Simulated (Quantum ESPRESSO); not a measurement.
Quantum ESPRESSO 7.5, DFT, PBE, plane waves, SSSP 1.1.2 efficiency PBE: Al(111) slab of 7 layers, 1x1, atoms displaced (Al7), unrelaxed, 7 atoms. Basis and mesh were picked for this test and aren't claimed converged.

```json
{
  "cell": "2.86, 2.86, 23.03 Å; 90, 90, 60°",
  "distance_to_the_nearest_atom": "2.73 to 2.86 Å",
  "task": "scf",
  "k mesh": "8×8×1",
  "ecutwfc": "45 Ry",
  "ecutrho": "360 Ry",
  "occupations": "smearing",
  "smearing": "mv",
  "degauss": "0.02 Ry",
  "conv_thr": "7e-09 Ry",
  "tprnfor": "true",
  "tstress": "false",
  "k-point pools (-nk)": "8",
  "diagonalization": "david (default)",
  "k-points computed": "34",
  "bands": "15",
  "electrons": "21",
  "G-vectors of the density": "127523",
  "FFT grid": "36×36×270"
}
```

Settings of this run: mixing_mode = local-TF, mixing_beta = 0.1, mixing_ndim = 8; 8 ranks.

```
SCF iteration  band solver's avg # of iterations (first pass)  estimated scf accuracy (Ry)
-------------  ----------------------------------------------  ---------------------------
1                                                         3.6                   0.61125824
2                                                         1.3                   0.55612001
3                                                         1.8                   0.02910158
4                                                         5.2                   0.01929513
5                                                         1.6                   0.02936545
6                                                         1.7                   0.01360183
7                                                         1.1                   0.01178550
8                                                         3.0                   0.00277911
9                                                         8.6                   0.00065499
10                                                        9.6                   0.00035558
11                                                        5.5                   0.00006322
12                                                        1.4                   0.00003538
13                                                        3.4                   0.00001668
14                                                        1.4                   0.00000418
15                                                        1.8                   0.00000368
16                                                        1.1                   0.00000488
17                                                        1.0                   0.00000643
18                                                        1.0                   0.00000235
19                                                        1.0                   0.00000061
20                                                        1.4                   0.00000041
21                                                        1.9                   0.00000030
22                                                        1.1                   0.00000024
23                                                        1.1                   0.00000030
24                                                        1.5                   0.00000031
25                                                        1.2                   0.00000065
26                                                        2.5                   0.00000018
27                                                        1.0                   0.00000002
28                                                        2.5                      3.2E-09
```

It converged after 28 SCF iterations.

**Question.** The cycle is slow. Which setting should be changed?

**Answer.** This is not unique; one that fits is mixing_beta = 0.7 (14 SCF iterations), all else kept. The other changes of this size gave: mixing_beta = 0.4 (18); mixing_mode = plain (23); mixing_beta = 0.2 (23); mixing_mode = TF (37). The first change moves the result by: energy equal as printed, forces (largest component) 0.18 meV/Å. Counts are of single runs.
